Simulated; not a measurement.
The parent structure is Lu in the hcp (Mg type) structure (space group P6_3/mmc, No. 194; a = 3.445 Å, c = 5.349 Å).

Modification: a hydrostatic pressure of 10 GPa.

Levels (PAW): PBEsol (420 eV, no spin-orbit coupling); r2SCAN (500 eV, spin-orbit coupling left out).

The geometry is relaxed with PBEsol.

PBEsol pressure: 10.0 GPa

Q: Predict the pressure from r2SCAN.

A: The pressure increases by 3.8 GPa (10.0 GPa → 13.8 GPa).

Single points use the geometry relaxed with PBEsol. Their cutoffs differ, which shifts pressures a little. Load acts through the strain it causes; cell and atoms are relaxed under it. Whether these cells are dynamically stable was not tested. No other phases were tried under pressure.
